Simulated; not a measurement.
An unnamed-code run: Sn with a change (biaxial strain +1.34 %, plane normal [001], relaxed out of plane); PBE/PAW in the unnamed code, spin-orbit coupling left out.

Input:

Unnamed-code input:
```yaml
crystal:
  lattice:
    - [0, 0, -3.181503087]
    - [-3.0146045655, -3.0146045655, -1.5907515435]
    - [-3.0146045655, 3.0146045655, -1.5907515435]
  atoms:
    - { symbol: Sn, position: [0.25, 0.5, 0.5] }
    - { symbol: Sn, position: [1, 0, 0] }
basis: { ecutwfc: 420, ecutrho_ratio: 4, xc_grid: 2, fft_grid_basis: typed }
kpoints: { mp_grid: { grid: [20, 20, 20] } }
hamiltonian:
  xc: pbe
  dispersion: none
  pseudopotentials: { kind: paw }
scf: { occupations: { method: fermi_dirac, width: 0.1 }, convergence: { dr2_threshold: 0.0000000002 } }
output: { forces: true, stress: true }
checkpoint: { write: state.ck, write_every: 1000 }
```

Output:

```
WARN dft: RAYON_NUM_THREADS=1 ignored (pool sized by the plan → 1); use --threads N
Pseudopotentials: kind: paw
Pseudopotential: Sn, paw, valence charge 14
Functional definition: PBE
Crystal: 2 atoms, lattice volume = 57.826 Å³
Basis set: ecut = 420 eV, 1141 PW (Γ), exchange–correlation on 48×64×64 points (8 copies of the dense FFT grid, shifted against one another)
Bands: 18, of which v1, the nominal top of the filled ones, is band 14 counted from 1 (13 counted from 0)
Symmetry: 16 space group operations
Space group: I41/amd (ITA 141), of the structure as read, at distance tolerance 3.9e-5 Å
k-points: 641 of 8000
Initial density: superposition of atomic densities (neutral atoms: chi_scale 0, normalization atom), corrected by the library's trained network
Initial wavefunctions: pseudopotential atomic-orbital guess
Eigensolver: davidson
Functional: x = pbe(κ = 0.804, μ = 0.2195149727645171), c = pbe(β = 0.06672455060314922)
SCF iter   1: F=—  HF=-12048.354597 eV  |F-HF|=—  |Δ(HF+E_count)|=         —  Δρ=8.38e-4  dr2=2.27e-4  ethr=1.77e-3  ⟨swp⟩=5.6  Hψ=57583  notcnv=0
all-band conjugate gradients solve this SCF's bands
preconditioner: auto → Kerker (q_TF=auto, 2.418 Å⁻¹)
SCF iter   2: F=—  HF=-12048.353354 eV  |F-HF|=—  |Δ(HF+E_count)|=   1.24e-3  Δρ=5.07e-4  dr2=1.08e-4  ethr=8.12e-7  ⟨swp⟩=2.3  Hψ=25815  notcnv=0
SCF iter   3: F=—  HF=-12048.353399 eV  |F-HF|=—  |Δ(HF+E_count)|=   4.45e-5  Δρ=2.40e-4  dr2=2.29e-5  ethr=3.85e-7  ⟨swp⟩=2.4  Hψ=20206  notcnv=0
SCF iter   4: F=—  HF=-12048.353416 eV  |F-HF|=—  |Δ(HF+E_count)|=   1.71e-5  Δρ=7.48e-5  dr2=2.12e-6  ethr=8.20e-8  ⟨swp⟩=2.0  Hψ=14154  notcnv=0
SCF iter   5: F=—  HF=-12048.353414 eV  |F-HF|=—  |Δ(HF+E_count)|=   2.03e-6  Δρ=2.28e-5  dr2=2.23e-7  ethr=7.57e-9  ⟨swp⟩=2.0  Hψ=19872  notcnv=0
SCF iter   6: F=—  HF=-12048.353414 eV  |F-HF|=—  |Δ(HF+E_count)|=   7.41e-8  Δρ=1.85e-6  dr2=1.24e-9  ethr=7.97e-10  ⟨swp⟩=2.0  Hψ=20547  notcnv=0
SCF iter   7: F=—  HF=-12048.353414 eV  |F-HF|=—  |Δ(HF+E_count)|=  8.84e-10  Δρ=9.14e-7  dr2=3.31e-10  ethr=1.00e-12  ⟨swp⟩=4.9  Hψ=39362  notcnv=0
SCF iter   8: F=-12048.353414 eV  HF=-12048.353414 eV  |F-HF|=5.46e-11  |Δ(HF+E_count)|=  1.24e-10  Δρ=2.96e-7  dr2=4.40e-11  ethr=1.00e-12  ⟨swp⟩=4.2  Hψ=36152  notcnv=0
SCF 1 converged in 8 iterations: F = -12048.353414 eV  dr2 = 4.40e-11
SCF converged after 8 iterations
Free energy (F): -12048.353414 eV
Harris-Foulkes:  -12048.353414 eV  (|F-HF|=5.46e-11)
Internal energy: -12048.319121 eV  (E = F + TS)
E sigma→0 (E₀):  -12048.336268 eV
Entropy (-TS):   -0.034292 eV (-17.146 meV/atom)
Fermi energy:    9.797924 eV
--- Per-component energies (eV) ---
  E_band       = -187.820639
  E_kinetic    = 371.800052
  E_local      = -1787.793976  (includes V_loc(G=0)·N_el)
  E_nonlocal   = -64.948347
  E_hartree    = 1096.917879
  E_xc         = -764.674465
  E_vxc        = -191.416252  (∫ρ·V_xc dr)
  E_paw        = -8271.833768  (= ΣΔE_a)
  E_vpaw       = -709.298305  (= ΣTr[D̂ρ^β])
  E_aug_tail   = -0.000001  (compensation charges beyond the density's cutoff)
  E_ewald      = -2627.786496
  E_smearing   = -0.034292  (= −TS)
  E_closure    = 0.000000  (closes the sum)
  Σ components = -12048.353414   (vs F -12048.353414, Δ=0.00e0)
  [band-id]    e_kinetic+e_local+e_nonlocal+2·e_hartree+e_vxc+e_vpaw+e_augmentation_tail = -187.821071   (vs E_band -187.820639, Δ=-4.32e-4)
--- Forces (eV/Å), atoms counted from 1 ---
  atom   1  Sn     0.00000000     0.00000000     0.00000000
  atom   2  Sn    -0.00000000     0.00000000     0.00000000
  max |Σ_I F_I| component: 2.17e-19 eV/Å
--- Stress (GPa, compression-positive) ---
       -1.181830      -0.000000       0.000000
       -0.000000      -1.181830       0.000000
        0.000000       0.000000       0.181894
  P = ⅓ Tr σ = -0.7273 GPa (-7.273 kbar)
  The stress holds the Pulay correction. Without it, at fixed plane waves, as pw.x and ABINIT print it: P = -0.7557 GPa
  The stress includes an estimate of the error left by incomplete SCF convergence (largest component 0.0002 GPa).
--- Band table ---
  band table: none
```

The height was relaxed in a doubled cell on a 20×20×15 k-mesh, where the stress along the normal vanished. The 0.18 GPa along the normal here comes from the change of cell and k-mesh, not from the strain, and shows how far the stresses can be trusted. Whether these cells are dynamically stable was not tested. The cell was made from Sn (space group I4_1/amd, No. 141) by this change: biaxial strain +1.34 %, plane normal [001], relaxed out of plane.
